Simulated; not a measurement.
Functionals compared on OH on the 1x1 (100) surface of rock-salt TiC (cut with top plane C + Ti), one in a 2x2 cell, started at the site 'bridge C-Ti (span 2.2 Å)', in the program (plane waves, PAW). The structure was relaxed with PBE; the other rows are single points on it, each with its references at the same level. Cutoff 420 eV (500 eV for r2SCAN).

Set-up: 34 atoms, 6.6 Å thick at the start under the adsorbate (thin: gaps and levels are the slab's own); mesh 5x5x1; 0.1 eV smearing; dipole correction on; 16 atoms held, the rest relaxed; no symmetry held; no spin, no spin-orbit, no U, no dispersion correction. At the end it is bonded to Ti. In PBE it is, or lies within 0.03 eV of, the lowest of the starts that converged. These notes are the PBE run's. Adsorption energies are against H2O(g) − ½ H2(g). A negative adsorption energy means that the adsorbate is more stable on the surface than in its reference.

```json
[
 {"functional": "PBE", "adsorption energy (eV)": "0.57", "work function of the top face (eV)": "5.02", "change of the work function (eV)": "0.57", "rough cost of the single point": "–"},
 {"functional": "RPBE", "adsorption energy (eV)": "[?]", "work function of the top face (eV)": "[?]", "change of the work function (eV)": "[?]", "rough cost of the single point": "about 3 core-minutes (a rough figure)"},
 {"functional": "r2SCAN", "adsorption energy (eV)": "0.41", "work function of the top face (eV)": "5.16", "change of the work function (eV)": "0.65", "rough cost of the single point": "about 6 core-minutes (a rough figure)"}
]
```

Problem. What belongs in the gaps?

Solution. 
- RPBE, adsorption energy (eV): 0.65
- RPBE, work function of the top face (eV): 4.90
- RPBE, change of the work function (eV): 0.61

The program is a first-principles code.
